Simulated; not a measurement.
Here is the system:

```
Ir
1.0
    2.54202     0.00000     0.00000
    0.00000     2.54202     0.00000
    0.00000     0.00000     2.54202
Ir
1
Direct
  0.00000   0.00000   0.00000
```

Method: PBEsol with spin-orbit coupling, rigid bands (plane waves, PAW). Condition of this run: spin-orbit coupling switched on. How the cell was made: cell and atoms relaxed with PBEsol.

Q: For narrow interconnects the product ρ₀λ of bulk resistivity and mean free path ranks metals, the lower the better. What is it here?

A: 3.0 ×10⁻¹⁶ Ω·m².

Q: And the Drude plasma energy and the root-mean-square Fermi velocity at 300 K?

A: 11.7 eV; 7.6e5 m/s.

A metal at this level (no band gap); rigid bands, thermally averaged at 300 K, both spins. τ is one relaxation time for all states; the product of resistivity and mean free path takes one path for all states instead.

Ir (Pm-3m) is not the form stable at room temperature and pressure; it is a metastable, high-pressure, high- or low-temperature or hypothetical form.
